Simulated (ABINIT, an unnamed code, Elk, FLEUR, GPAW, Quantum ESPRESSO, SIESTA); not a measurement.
# TiCo (Pm-3m, 2 atoms in the cell) computed with different codes at matched settings

Self-consistent single point.

```
CELL_PARAMETERS angstrom
      2.95505     0.00000     0.00000
      0.00000     2.95505     0.00000
      0.00000     0.00000     2.95505
ATOMIC_POSITIONS crystal
  Ti 0.00000 0.00000 0.00000
  Co 0.50000 0.50000 0.50000
```
Moments meant for the start (each program seeds them in its own way; μB, in the order of the atoms Ti Co): 1.0 3.0.

All programs got the same cell, k-point mesh and kind of occupations, and the same starting moments (in the unnamed code's words: kpoints.mp_grid.grid = 8 8 8; magnetization.spin_polarized = true; scf.occupations.method = gaussian; scf.occupations.width = 0.1 eV); potentials, basis and cutoffs are each program's usual ones.

```
code                                                                                                                                model  pressure (GPa)  size of the net moment (μB/atom)  k-points           cutoff
----------------  -----------------------------------------------------------------------------------------------------------------------  --------------  --------------------------------  --------  ---------------
unnamed                                                                                                                    PBE, PAW files            5.96                              0.46        35           420 eV
Elk                                        PBE, all-electron FP-LAPW, Elk's shipped species files, APW+lo basis with extra local orbitals               –                              0.46        35       rgkmax 7.5
FLEUR                                                                        PBE, all-electron FLAPW (FLEUR), scalar-relativistic valence               –                              0.45        35  Kmax 3.5 1/bohr
SIESTA            GGA PBE, numerical atomic orbitals DZP, PseudoDojo PBE standard norm-conserving potentials (rewritten from UPF to PSML)           -0.76                              0.46       296      grid 350 Ry
ABINIT                                                           PBE, norm-conserving pseudopotentials (PseudoDojo nc-sr-05 PBE standard)            6.17                              0.46        35            48 Ha
GPAW                                                                                         PBE, GPAW PAW datasets PBE (gpaw-data 1.0.1)            6.60                              0.46        35           850 eV
Quantum ESPRESSO                                                                        PBE, SSSP 1.1.2 efficiency (PBE) pseudopotentials            5.28                              0.43        35            50 Ry
```

A dash marks a value that a program does not give, or that is left out as unsure.

The spread over the programs that give each value: pressure within 7.36 GPa; size of the net moment within 0.03 μB/atom.

The starting cell comes from a database of computed structures (which also holds hypothetical and non-ambient phases and stackings), without a prior relaxation at this level. Its lattice was rescaled by a random factor within 2.5 % of one. On the unnamed code's run: With one magnetic atom in the cell only a parallel order is possible. In the base run, with a pressure of about 6 GPa the cell is away from its equilibrium volume at this level.

### Question
Why do the programs differ, and what cannot be compared?

### Answer
Differences of this kind can come from the potentials, where these differ, and from what each basis and cutoff leave unconverged. The valence holds different numbers of electrons (unnamed code 29, FLEUR 27, SIESTA 29, ABINIT 29, GPAW 21, Quantum ESPRESSO 29). The zero of total energies and Fermi levels follows the potentials and each program's conventions, so they are not compared here. SIESTA uses small atom-centred bases, whose incompleteness enters pressures, forces and empty levels differently from a plane-wave cutoff. Elk and FLEUR treat all electrons, but the usual bases taken here (sphere radii, linearisation, local orbitals, empty states) were not tested for convergence, so the values are no reference for the others. The unnamed code's pressure is given at a fixed set of plane waves, as the other plane-wave codes print theirs; with its correction for the finite basis it is 6.07 GPa. Site moments depend on each program's spheres or projections; the total moment of the cell does not. The programs reduce the same mesh by symmetry to different extents, which changes the work and not the result. In the pressure, SIESTA (by 6.83) lies more than 1 GPa from the median of the plane-wave programs.

Keys are those of the unnamed code.
